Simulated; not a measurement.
**Thickness series in SnS**

Start from SnS in the GeS type structure (space group Pnma, No. 62).

```yaml
crystal:
  lattice:
    - [10.91250, 0.00000, 0.00000]
    - [0.00000, 3.95362, 0.00000]
    - [0.00000, 0.00000, 4.11052]
  atoms:
    - { symbol: Sn, position: [0.61726, 0.75000, 0.59245] }
    - { symbol: Sn, position: [0.88274, 0.25000, 0.09245] }
    - { symbol: Sn, position: [0.38274, 0.25000, 0.40755] }
    - { symbol: Sn, position: [0.11726, 0.75000, 0.90755] }
    - { symbol: S, position: [0.35513, 0.75000, 0.97622] }
    - { symbol: S, position: [0.14487, 0.25000, 0.47622] }
    - { symbol: S, position: [0.64487, 0.25000, 0.02378] }
    - { symbol: S, position: [0.85513, 0.75000, 0.52378] }
```

Free-standing slabs (4 atom(s) a layer) normal to the stacking axis with 15 Å of vacuum; in-plane cell relaxed.

All numbers come from PBEsol-D3(BJ) (PAW, no SOC), earlier PAW set.

Notes on the quantities. electron mass: in-plane principal values; excess energy per area of both faces: slab less bulk energy over the cell's area: twice a surface energy; layer's space group: with vacuum.

| change | electron mass | band gap | excess energy per area of both faces | layer's space group |
|---|---|---|---|---|
| base | – | 0.30 eV | – | – |
| 1 layer | 0.91 mₑ (at Γ) | 1.23 eV | 0.94 J/m² | Pmn2_1 (No. 31) |
| 3 layers | 0.90, 2.2 mₑ (at Γ) | 0.64 eV | 0.96 J/m² | Pmn2_1 (No. 31) |
| 4 layers | 0.88, 2.8 mₑ (at Γ) | 0.55 eV | 0.96 J/m² | P2_1/m (No. 11) |

Slab and bulk use different k-meshes, which limits the precision of the excess energy. Masses are band curvatures over ±0.01 Å⁻¹ around the edge. One number stands for values within 4 % of each other. The single layer relaxed to a nearly square cell (4.011 × 4.010 Å) and almost lost its polar distortion, so its space group Pmn2_1 rests on a small remaining displacement, and its electron mass is nearly the same in both directions. Stability against distortions was not tested.
